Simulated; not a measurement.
Defect migration in rock-salt MgO: interstitial Ag, charge state +1. The step: several atoms move together, Ag the farthest; the atom moves 2.09 Å along (0.00, 0.00, 0.49) of the unit cell; the moving atom starts with neighbours Mg at 2.29, 3 Mg at 2.31; 3 O at 2.11, O at 2.14 Å and ends with Mg at 2.29, 3 Mg at 2.31; 3 O at 2.11, O at 2.14 Å. A PBE band (plane-wave PAW, the Γ point alone, 64 host sites, 22 SCF runs with any check of the saddle's order, static, no finite-size correction) gives a forward barrier of 0.37 eV. The saddle point's order was not checked, and it lies on a symmetry element of the cell, where a band can be held. The charge state is imposed; whether it is stable for some Fermi level was not computed. Sites that were not tried may lie lower.

Single points at the band's start and saddle point can refine it. Rough cost of one point, in units of the band's mean SCF on the same machine:

```tsv
Level	Cost of one point
PBE, a 2×2×2 k-point mesh shifted by half a step	about 7
r2SCAN at 500 eV, the Γ point alone	about 3
```

Question: Which of these move the barrier by more than 0.1 eV, and how far does each move it?

Answer: Not one does. PBE, a 2×2×2 k-point mesh shifted by half a step: +0.03 eV; r2SCAN at 500 eV, the Γ point alone: +0.01 eV. Each functional is compared with PBE at the same k-points.

The program is a first-principles code.
